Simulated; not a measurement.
Adsorption energy and surface dipole of H on the 1x1 (111) surface of fcc Au (the real clean face reconstructs), one in a 2x2 cell, started at the site 'bridge Au-Au (span 2.9 Å)', worked from the runs' numbers; total energies count from the potentials' own zero.

The numbers are results of RPBE, at the PBE geometry (plane waves to 420 eV, PAW), not measurements.

Slab: 17 atoms, 7.2 Å thick at the start under the adsorbate (thin: gaps and levels are the slab's own); k 6x6x1, smearing 0.1 eV, dipole-corrected; single point; on the structure that PBE left under its start's symmetry; no spin, no spin-orbit, no U, no dispersion correction. At the end it is bonded to 3 Au. In PBE it is, or lies within 0.03 eV of, the lowest of the starts that converged; the order may differ at this level.

```tsv
quantity	value
slab with the adsorbate	-210629.331 eV
clean slab, same cell and mesh	-210613.639 eV
reference, ½ H2(g)	-16.036 eV
area of the cell	29.93 Å²
change of the step from the bottom to the top vacuum level	-0.081 eV
```

What is the adsorption energy against this reference?

E(slab + adsorbate) − E(slab) − E(reference) = 0.34 eV, so in this state the adsorbate is less stable than in the reference, at a coverage of 3.34 a nm².
